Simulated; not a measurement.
Consider a 16-atom cell of (Zn,Cd)Se started in the zinc blende structure, site fractions Zn 0.625, Cd 0.375, short-range order -0.24 among the nearest mixed sites of the first mixed sublattice (0 is random, a negative value favours unlike neighbours), space group I-4m2 at the end, an ordered arrangement that its symmetry holds. Its start:

```xyz
16
Lattice="-0.0018 5.9211 5.9173 5.9168 -0.0013 5.9167 5.9165 5.9202 -0.0010" Properties=species:S:1:pos:R:3 pbc="T T T"
Cd     0.0168     0.0106     0.0026
Zn     2.9621     2.9695    -0.0008
Cd     2.9489    -0.0323     2.9553
Zn     5.9161     2.9505     2.9506
Zn    -0.0104     2.9671     2.9722
Cd     2.9618     5.9590     2.9634
Zn     2.9668     2.9609     5.9146
Zn     5.9179     5.9097     5.9115
Se     1.4818     1.6461     1.4899
Se     4.4438     4.3031     1.4818
Se     4.4360     1.6202     4.4332
Se     7.3217     4.3621     4.5020
Se     1.4875     4.2936     4.4376
Se     4.5089     7.4714     4.5229
Se     4.5100     4.3757     7.3286
Se     7.3310     7.4658     7.3168
```

The mixing enthalpy is taken against the end members in the zinc blende type (which need not be the stable form of CdSe), relaxed in the same cell and mesh.

Levels used, each named beside its values: PBE (plane waves to 420 eV, PAW); PBE with spin-orbit coupling (plane waves to 420 eV, PAW). Geometries and values that name no level are of the first. Values not marked SOC have no spin–orbit coupling; PBE gaps are too small against experiment. Its k-point mesh 4×4×4, Fermi–Dirac width 0.01 eV.

```json
[
 {"end member": "ZnSe", "weight": "0.625", "volume per atom (Å³)": "23.56", "PBE gap (eV)": "1.15"},
 {"end member": "CdSe", "weight": "0.375", "volume per atom (Å³)": "29.73", "PBE gap (eV)": "0.49"}
]
```

Predict the alloy's volume, bond lengths, mixing enthalpy and gap.


- volume per atom = 25.76 Å³
- Se–Zn bonds (within 1.22 times the sum of covalent radii) = 2.506 Å on average, from 2.484 to 2.525 (20)
- Cd–Se bonds (within 1.22 times the sum of covalent radii) = 2.650 Å on average, from 2.640 to 2.660 (12)
- mixing enthalpy per site of the mixed sublattice = 33 meV
- departure of the mean lattice parameter from Vegard's line = under 0.15 %, inside the noise of the relaxations
- PBE gap over the mesh and listed points off it = 0.78 eV
- PBE+SOC gap over the mesh and listed points off it = 0.66 eV
- gap bowing from this cell (PBE) = 0.5 eV
